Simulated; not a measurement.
Consider the surface energy of the Pb(111) slab, the mean of its two faces. Reaction: 15 Pb (fcc) → cell A.

A: a slab of Pb (fcc, Fm-3m) cut along (111), 15 atoms, hexagonal cell of 3.51 Å (10.6 Å²), symmetry P-3m1, 40.0 Å thick under 16 Å of vacuum, in-plane vectors held at the crystal's; planes from bottom to top: Pb × 15; all atoms within 0.5 Å of the crystal's sites, so no reconstruction; spin state with PBE: run without spin.

Setting: static, neutral cells (PAW) whose structures rest at the PBE+D3(BJ) level. The program runs with its default PAW set. Other levels take these structures. The lattices are those relaxed with PBE+D3(BJ), so at other levels the solids can be strained, which adds to the spread. A dispersion term (D3(BJ), or D4 for r2SCAN) was computed beside these levels and is taken off wherever the name lacks it. The runs are scalar-relativistic, without spin-orbit coupling.

Measured surface energy, not of this face alone: 0.59 J/m² (estimated from liquid surface tension; average face; sources disagree; as tabulated in arXiv:cond-mat/0110236). It is no value for one ideal face, so it sets the scale and ranks no level.

Problem. What do the levels (PBE, LDA, PBEsol, RPBE, r2SCAN) give beside the measured value?

Solution. 
| Functional | computed (J/m²) | computed less measured |
|---|---|---|
| PBE | 0.24 | -0.35 |
| LDA | 0.42 | -0.17 |
| PBEsol | 0.37 | -0.22 |
| RPBE | 0.14 | -0.45 |
| r2SCAN | 0.28 | -0.31 |

The levels span 0.28 J/m², from RPBE (0.14) to LDA (0.42).
